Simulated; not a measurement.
Base system: Mg₂Ge in the anti-fluorite structure (space group Fm-3m, No. 225; a = 6.2865 Å). Axes: x, y, z lie along the cube axes.

Structures relaxed with LDA, no spin-orbit coupling.

Base:

Simulated powder pattern, Cu Kα1, λ = 1.54056 Å (kinematic, ideal powder, no thermal factors, no anomalous dispersion; the 8 strongest lines at most, above 2 %, up to 2θ = 90°):

| 2θ (°) | I/Imax (%) | hkl |
|---|---|---|
| 24.51 | 90 | (111) |
| 40.55 | 100 | (220) |
| 47.96 | 43 | (311) |
| 58.70 | 16 | (400) |
| 64.56 | 17 | (331) |
| 73.78 | 32 | (422) |
| 79.09 | 13 | (333) |
| 87.76 | 9.9 | (440) |

Now apply this change: biaxial strain −2.08 %, plane normal [111], relaxed out of plane (Cartesian); in-plane vectors clamped, the third vector and the atoms free.

After the change:

Simulated powder pattern, Cu Kα1, λ = 1.54056 Å (kinematic, ideal powder, no thermal factors, no anomalous dispersion; the 8 strongest lines at most, above 2 %, up to 2θ = 90°):

| 2θ (°) | d (Å) | I/Imax (%) | hkl |
|---|---|---|---|
| 24.28 | 3.663 | 35 | (111) |
| 24.95 | 3.566 | 100 | (1 1 -1) |
| 40.60 | 2.220 | 76 | (220) |
| 41.46 | 2.176 | 72 | (2 0 -2) |
| 47.86 | 1.899 | 17 | (311) |
| 48.62 | 1.871 | 31 | (3 1 -1) |
| 59.42 | 1.554 | 24 | (400) |
| 75.03 | 1.265 | 23 | (4 2 -2) |

The indices refer to the base's conventional cell; one index is shown for lines that coincide. The space group is now R-3m (No. 166).

Stability against distortions was not tested. All final runs are without spin polarisation.
